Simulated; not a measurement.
SrCl2: stress against strain

SrCl2 (fluorite, Fm-3m, 29.089 Å³/atom at rest) under an equal strain ε in the (001) plane with the normal axis free, as in a coherent film. PBE in a plane-wave DFT program (PAW, default set), 420 eV, 8×8×8 Γ-centred mesh, Fermi-Dirac smearing 0.05 eV; ions are relaxed within the symmetry of each cell. Stress is positive for a compressed cell.

Here s stands for strain and y for stress xx.

| strain (%) | stress xx (GPa) |
|---|---|
| -3.00 | ? |
| -1.50 | 1.19 |
| -1.00 | 0.78 |
| -0.50 | 0.39 |
| 0.00 | 0.00 |
| 0.50 | -0.37 |
| 1.00 | -0.72 |
| 1.50 | -1.07 |

Question: Using a straight line, estimate the missing y at s = -3.00 from the other rows, showing the fit.

Answer: Means: s 0, y 0.029. About the means, the sum of products is -5.2700 and the sum of squares of s is 7.0000; the slope is their ratio. Least squares gives y = 0.029 - 0.7529·s. Residuals (row less fit): 0.032, -0.002, -0.015, -0.029, -0.023, 0.004, 0.030; standard error 0.027 (degrees of freedom: 5). The slope gives the biaxial elastic modulus of this plane = 75 ± 1.0 GPa. At the withheld row, y = 0.029 - 0.7529 × (-3.0) = 2.288 GPa. The calculation gives 2.49 GPa, 0.202 GPa above the prediction (5.7 % of the range of y in the table). The row lies outside the fitted rows, so this is an extrapolation. From the scatter of the fitted rows alone, a prediction at this place has a standard error of 0.041 GPa, so the miss is 4.9 times that.

One order more, fitted to all 13 runs of the series, follows each within 0.01, so the miss is the next term of a smooth law. Rows are the converged runs of the series near zero and its far end; series whose fitted rows scatter by over a few per cent of the range, as at a crossing or softening among them, aren't shown in this form. Most that stay on the fit to the last digits aren't either.
